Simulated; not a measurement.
One structure in several materials: (110) film, 6 layers, bare, biaxial strain -1.5 %. Model cells with vacuum, each cut from its own PBE crystal and relaxed in the symmetry of the start; in-plane lattice held, smallest surface cell. Spin was allowed only where a name says so.

Candidates: AlN (zinc blende, the less common polytype); InP (zinc blende); BAs (zinc blende); GaP (zinc blende). No spin-orbit coupling. Gaps are taken between levels on each run's k-mesh (5×6 to 6×9 in the plane), so band edges between its points are missed and close gaps could change places on a denser mesh.

Problem. Put the candidates in order of gap, lowest first, for PBE.

Solution. BAs (zinc blende) (0.25 eV), InP (zinc blende) (0.99 eV), GaP (zinc blende) (1.1 eV), AlN (zinc blende, the less common polytype) (2.7 eV)
